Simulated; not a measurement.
## (In,Ga)2O3: Ga$_{3}$In$_{5}$O$_{12}$

A 80-atom cell of (In,Ga)2O3 started in the bixbyite structure, site fractions In 0.625, Ga 0.375, short-range order +0.07 in the first shell of the mixed sites (0 is random, a negative value favours unlike neighbours), space group P1 at the end.

The mixing enthalpy is taken against the end members in the bixbyite type (which need not be the stable form of Ga2O3), relaxed in the same cell and mesh.

Level of theory: PBE (plane waves to 420 eV, PAW). Spin–orbit coupling is left out; PBE gaps are too small against experiment. Its k-point mesh 2×2×2 shifted by 0.5, 0.5, 0.5, Fermi–Dirac width 0.01 eV.

| Property | Result |
|---|---|
| volume per atom | 12.39 Å³ |
| In–O bonds | 2.197 Å on average, from 2.089 to 2.307 (120) |
| Ga–O bonds | 2.065 Å on average, from 1.950 to 2.201 (71; one Ga has five bonds, its sixth O lying farther off and left out here) |
| mixing enthalpy per site of the mixed sublattice | 92 meV |
| departure of the mean lattice parameter from Vegard's line | under 0.15 % |
| PBE gap over the mesh and listed points off it | 1.14 eV |

```yaml
crystal:
  lattice:
    - [9.98369, -0.03460, -0.02972]
    - [-0.03459, 9.96573, 0.01305]
    - [-0.02973, 0.01305, 9.95970]
  atoms:
    - { symbol: In, position: [0.74542, 0.24730, 0.25978] }
    - { symbol: Ga, position: [0.25613, 0.74814, 0.74532] }
    - { symbol: Ga, position: [0.25712, 0.24922, 0.26195] }
    - { symbol: In, position: [0.74262, 0.74426, 0.74518] }
    - { symbol: Ga, position: [0.25288, 0.75229, 0.25084] }
    - { symbol: Ga, position: [0.74213, 0.25241, 0.74750] }
    - { symbol: In, position: [0.25462, 0.25749, 0.74614] }
    - { symbol: Ga, position: [0.74775, 0.74729, 0.24618] }
    - { symbol: In, position: [0.00453, 0.25654, 0.46989] }
    - { symbol: Ga, position: [0.49512, 0.74570, 0.96204] }
    - { symbol: In, position: [0.03838, 0.50279, 0.25783] }
    - { symbol: In, position: [0.52993, 0.00302, 0.74780] }
    - { symbol: Ga, position: [0.46550, 0.50216, 0.74551] }
    - { symbol: In, position: [0.97252, 0.99601, 0.25237] }
    - { symbol: Ga, position: [0.25955, 0.04275, 0.49317] }
    - { symbol: In, position: [0.74204, 0.53188, 0.99853] }
    - { symbol: Ga, position: [0.74530, 0.46314, 0.50316] }
    - { symbol: In, position: [0.25383, 0.95825, 0.99974] }
    - { symbol: In, position: [0.00058, 0.74546, 0.03388] }
    - { symbol: Ga, position: [0.49917, 0.25777, 0.53712] }
    - { symbol: In, position: [0.04019, 0.99901, 0.74551] }
    - { symbol: In, position: [0.53202, 0.50240, 0.25505] }
    - { symbol: In, position: [0.25406, 0.46915, 0.00461] }
    - { symbol: In, position: [0.74538, 0.96802, 0.49518] }
    - { symbol: Ga, position: [0.46415, 0.98795, 0.24020] }
    - { symbol: In, position: [0.96242, 0.49593, 0.74442] }
    - { symbol: In, position: [0.74646, 0.02889, 0.99904] }
    - { symbol: Ga, position: [0.25525, 0.54072, 0.50277] }
    - { symbol: In, position: [0.49515, 0.24489, 0.03792] }
    - { symbol: In, position: [0.00603, 0.75122, 0.53009] }
    - { symbol: In, position: [0.49620, 0.75300, 0.45974] }
    - { symbol: In, position: [0.99762, 0.24814, 0.96795] }
    - { symbol: O, position: [0.34495, 0.62390, 0.88305] }
    - { symbol: O, position: [0.85375, 0.11569, 0.39254] }
    - { symbol: O, position: [0.11626, 0.33628, 0.13114] }
    - { symbol: O, position: [0.60697, 0.85010, 0.61281] }
    - { symbol: O, position: [0.88590, 0.15165, 0.12056] }
    - { symbol: O, position: [0.38489, 0.65649, 0.61884] }
    - { symbol: O, position: [0.61266, 0.16022, 0.87871] }
    - { symbol: O, position: [0.12899, 0.66491, 0.38358] }
    - { symbol: O, position: [0.39846, 0.35710, 0.87917] }
    - { symbol: O, position: [0.87970, 0.83425, 0.37477] }
    - { symbol: O, position: [0.13182, 0.11528, 0.34621] }
    - { symbol: O, position: [0.59934, 0.60887, 0.84157] }
    - { symbol: O, position: [0.87748, 0.39864, 0.35828] }
    - { symbol: O, position: [0.38142, 0.87801, 0.83931] }
    - { symbol: O, position: [0.35411, 0.39808, 0.60640] }
    - { symbol: O, position: [0.84099, 0.87403, 0.11277] }
    - { symbol: O, position: [0.12025, 0.15399, 0.61193] }
    - { symbol: O, position: [0.60730, 0.66328, 0.11213] }
    - { symbol: O, position: [0.37724, 0.37994, 0.16756] }
    - { symbol: O, position: [0.88458, 0.88523, 0.65068] }
    - { symbol: O, position: [0.61107, 0.34784, 0.40201] }
    - { symbol: O, position: [0.11676, 0.83164, 0.87207] }
    - { symbol: O, position: [0.87106, 0.33708, 0.61925] }
    - { symbol: O, position: [0.39564, 0.83427, 0.11661] }
    - { symbol: O, position: [0.38817, 0.17140, 0.39342] }
    - { symbol: O, position: [0.88560, 0.65048, 0.87924] }
    - { symbol: O, position: [0.60752, 0.09952, 0.16209] }
    - { symbol: O, position: [0.12758, 0.61018, 0.65212] }
    - { symbol: O, position: [0.37370, 0.61612, 0.34395] }
    - { symbol: O, position: [0.87643, 0.11119, 0.83441] }
    - { symbol: O, position: [0.61359, 0.88500, 0.32743] }
    - { symbol: O, position: [0.11569, 0.39170, 0.84894] }
    - { symbol: O, position: [0.16817, 0.39237, 0.39976] }
    - { symbol: O, position: [0.64174, 0.87257, 0.89467] }
    - { symbol: O, position: [0.17669, 0.88857, 0.60429] }
    - { symbol: O, position: [0.65084, 0.37957, 0.11768] }
    - { symbol: O, position: [0.12523, 0.88069, 0.16134] }
    - { symbol: O, position: [0.61158, 0.39287, 0.66140] }
    - { symbol: O, position: [0.87641, 0.61137, 0.16183] }
    - { symbol: O, position: [0.38443, 0.11750, 0.64419] }
    - { symbol: O, position: [0.34229, 0.10931, 0.12975] }
    - { symbol: O, position: [0.83868, 0.60691, 0.60017] }
    - { symbol: O, position: [0.34276, 0.89983, 0.37408] }
    - { symbol: O, position: [0.83171, 0.37406, 0.88477] }
    - { symbol: O, position: [0.15972, 0.11714, 0.89218] }
    - { symbol: O, position: [0.66353, 0.61717, 0.38700] }
    - { symbol: O, position: [0.16427, 0.62245, 0.11912] }
    - { symbol: O, position: [0.65208, 0.13207, 0.60781] }
```
